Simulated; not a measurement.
**Competing hops of interstitial O in 4H silicon carbide, neutral cell**

Consider interstitial O in 4H silicon carbide, neutral cell. Method: PBE, PAW (plane waves to 420 eV).

Cell of 72 host sites held at the relaxed PBE lattice; the Γ point alone; Fermi-Dirac width 0.01 eV, spin-restricted; finite-size errors left in. Static, classical nuclei. The charge state is imposed; whether it is stable for some Fermi level was not computed. Sites that were not tried may lie lower. The order of the two sites in energy changes with the mesh: at the Γ point the start site is the lower by 0.33 eV, on the denser mesh below, which the table's site energies use, it is the higher by 0.26 eV.

Barriers: single points on a 2×2×2 k-point mesh shifted by half a step along c at the bands' geometries (they differ from the bands' own by up to 0.44 eV, and are uncertain by about as much).

```
Route                                      Start site over the lowest site run (eV)  Hop (Å)  Forward barrier (eV)  Backward barrier (eV)              Neighbours at the start             Neighbours at the saddle                        Saddle order  Forward, on the band's own sampling (eV)
-----------------------------------------  ----------------------------------------  -------  --------------------  ---------------------  -----------------------------------  -----------------------------------  ----------------------------------  ----------------------------------------
a direct jump of one O atom                                                    0.26     1.25                  0.14                   0.14  C at 1.43; Si at 1.61, Si at 2.11 Å              C at 1.39; Si at 1.59 Å  not checked, on a symmetry element                                      0.26
a concerted move, in which O travels most                                      0.26     1.14                  0.85                   1.12  C at 1.43; Si at 1.61, Si at 2.11 Å  C at 1.42; Si at 1.68, Si at 1.73 Å  not checked, on a symmetry element                                      1.01
```

Paths come from nudged elastic bands with a climbing image. Of the routes that converged and passed our checks, the lowest saddle point lies 0.40 eV above the lowest of the sites run (a direct jump of one O atom); other sites, such as split forms, and other routes may lie lower. A band can be held on a symmetry element, so unchecked saddle points there may be too high. A further band (a concerted move, in which O travels most, 1.75 Å) gave 1.04 eV forward on its own sampling, 1.04 eV above the lowest site run, but a shoulder points to a second hump between its images, so it is not taken as a result. A further band (a concerted move, in which O travels most, 1.44 Å) gave 1.01 eV forward on its own sampling, 1.01 eV above the lowest site run, but a shoulder points to a second hump between its images, so it is not taken as a result.
